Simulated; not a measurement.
Start of a relaxation of (SiC)1/(AlN)5 wurtzite (10-10) superlattice on GaN (SiC held in this type, which need not be the stable form):

```xyz
24
Lattice="3.2181 0.0000 0.0000 0.0000 5.2437 0.0000 0.0000 0.0000 15.8049" Properties=species:S:1:pos:R:3 pbc="T T T"
Si     0.0000     0.0000     0.0000
C      0.0000     1.9716     0.0000
Si     1.6091     2.6219     0.8679
C      1.6091     4.5935     0.8679
Al     1.6091     0.0000     2.6159
N      1.6091     1.9716     2.6159
Al     0.0000     2.6219     3.4959
N      0.0000     4.5935     3.4959
Al     0.0000     0.0000     5.2561
N      0.0000     1.9716     5.2561
Al     1.6091     2.6219     6.1362
N      1.6091     4.5935     6.1362
Al     1.6091     0.0000     7.8963
N      1.6091     1.9716     7.8963
Al     0.0000     2.6219     8.7764
N      0.0000     4.5935     8.7764
Al     0.0000     0.0000    10.5366
N      0.0000     1.9716    10.5366
Al     1.6091     2.6219    11.4166
N      1.6091     4.5935    11.4166
Al     1.6091     0.0000    13.1768
N      1.6091     1.9716    13.1768
Al     0.0000     2.6219    14.0569
N      0.0000     4.5935    14.0569
```

All values below come from PBE (plane waves to 420 eV, PAW). Spin–orbit coupling is left out. Its k-point mesh 7×5×2, Fermi–Dirac width 0.01 eV.

Held fixed: cell quantities a, b, angles; free forces relaxed under 0.02 eV/Å.

Problem. What does it relax into, and how much energy is released?

Solution. The energy falls by 0.456 eV, and the end has space group Pmn2_1, which the start had and the run cannot lower.

```xyz
24
Lattice="3.2181 0.0000 0.0000 0.0000 5.2437 0.0000 0.0000 0.0000 15.9379" Properties=species:S:1:pos:R:3 pbc="T T T"
Si     0.0000    -0.0874    -0.0073
C      0.0000     1.8406     0.1042
Si     1.6091     2.5345     0.8825
C      1.6091     4.4625     0.7709
Al     1.6091    -0.0164     2.6347
N      1.6091     1.9960     2.6411
Al     0.0000     2.6558     3.5133
N      0.0000     4.6141     3.5279
Al     0.0000     0.0238     5.3149
N      0.0000     1.9972     5.3115
Al     1.6091     2.6494     6.1775
N      1.6091     4.6200     6.1758
Al     1.6091     0.0260     7.9742
N      1.6091     1.9983     7.9787
Al     0.0000     2.6478     8.8389
N      0.0000     4.6202     8.8344
Al     0.0000     0.0275    10.6356
N      0.0000     1.9981    10.6373
Al     1.6091     2.6457    11.4983
N      1.6091     4.6190    11.5016
Al     1.6091     0.0339    13.2998
N      1.6091     1.9922    13.2852
Al     0.0000     2.6054    14.1785
N      0.0000     4.6179    14.1720
```
